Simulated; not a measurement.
Step 1 of the relaxation of Cu vacancy + Pd on the Cu site in fcc Cu, charge 0: positions (Å) and forces (eV/Å). Method: PBE, PAW (plane waves to 420 eV). 6×6×6 shifted k-points, no spin polarisation. The relaxation began from host sites. No random moves were made, so the site's symmetry is held.

```
31
Lattice="7.2600 0.0000 0.0000 0.0000 7.2600 0.0000 0.0000 0.0000 7.2600" Properties=species:S:1:pos:R:3:forces:R:3 pbc="T T T"
Pd     0.0000     1.8150     1.8150    0.0000   -0.3906   -0.3906
Cu     1.8150     0.0000     1.8150    0.1011   -0.2377   -0.1406
Cu     1.8150     1.8150     0.0000    0.1011   -0.1406   -0.2377
Cu     0.0000     0.0000     3.6300    0.0000   -0.2571    0.2527
Cu     0.0000     1.8150     5.4450    0.0000   -0.1273    0.1268
Cu     1.8150     0.0000     5.4450   -0.1246    0.0045    0.1236
Cu     1.8150     1.8150     3.6300    0.2351   -0.0197    0.2721
Cu     0.0000     3.6300     0.0000    0.0000    0.2527   -0.2571
Cu     0.0000     5.4450     1.8150    0.0000    0.1268   -0.1273
Cu     1.8150     3.6300     1.8150    0.2351    0.2721   -0.0197
Cu     1.8150     5.4450     0.0000   -0.1246    0.1236    0.0045
Cu     0.0000     3.6300     3.6300    0.0000    0.2192    0.2192
Cu     0.0000     5.4450     5.4450    0.0000    0.0967    0.0967
Cu     1.8150     3.6300     5.4450   -0.0259    0.0053    0.0293
Cu     1.8150     5.4450     3.6300   -0.0259    0.0293    0.0053
Cu     3.6300     0.0000     0.0000    0.0000   -0.0010   -0.0010
Cu     3.6300     1.8150     1.8150    0.0000   -0.0191   -0.0191
Cu     5.4450     0.0000     1.8150   -0.1011   -0.2377   -0.1406
Cu     5.4450     1.8150     0.0000   -0.1011   -0.1406   -0.2377
Cu     3.6300     0.0000     3.6300    0.0000    0.0033   -0.0061
Cu     3.6300     1.8150     5.4450    0.0000   -0.0191    0.0256
Cu     5.4450     0.0000     5.4450    0.1246    0.0045    0.1236
Cu     5.4450     1.8150     3.6300   -0.2351   -0.0197    0.2721
Cu     3.6300     3.6300     0.0000    0.0000   -0.0061    0.0033
Cu     3.6300     5.4450     1.8150    0.0000    0.0256   -0.0191
Cu     5.4450     3.6300     1.8150   -0.2351    0.2721   -0.0197
Cu     5.4450     5.4450     0.0000    0.1246    0.1236    0.0045
Cu     3.6300     3.6300     3.6300    0.0000   -0.0021   -0.0021
Cu     3.6300     5.4450     5.4450    0.0000    0.0238    0.0238
Cu     5.4450     3.6300     5.4450    0.0259    0.0053    0.0293
Cu     5.4450     5.4450     3.6300    0.0259    0.0293    0.0053
```

The cell's energy here lies 0.093 eV above the relaxed end, reached after 4 steps.
